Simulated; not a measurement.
The parent structure is BP in the zinc blende structure (space group F-43m, No. 216; a = 4.5364 Å). Axes: x, y, z lie along the cube axes.

Level of theory: r2SCAN (PAW; 500 eV plane waves; without spin-orbit coupling), earlier PAW set.

Free-standing slabs (2 atom(s) a layer) normal to [110] with 15 Å of vacuum; in-plane cell held at bulk.

One change was made to it. Results:

The band gap becomes zero (base: 1.41 eV); the shortest interatomic distance falls by 0.209 Å (1.964 Å → 1.755 Å).

Which of these changes matches the shifts?
A. 2 layers
B. 1 layer
C. 5 layers
D. 6 layers
E. 4 layers

B, 1 layer. A single (110) layer is a flat array of separate zigzag P–B chains, 4.54 Å apart, in which each atom keeps only two neighbours; it is not the honeycomb BP monolayer. For comparison, the band gap in the other runs: 4 layers gives 0.87 eV; 6 layers gives 0.73 eV; 2 layers gives 1.64 eV; 5 layers gives 0.78 eV.

No phonon test of stability was made. The final runs are not spin-polarised. The zero or small gap of BP can change with the level of theory.
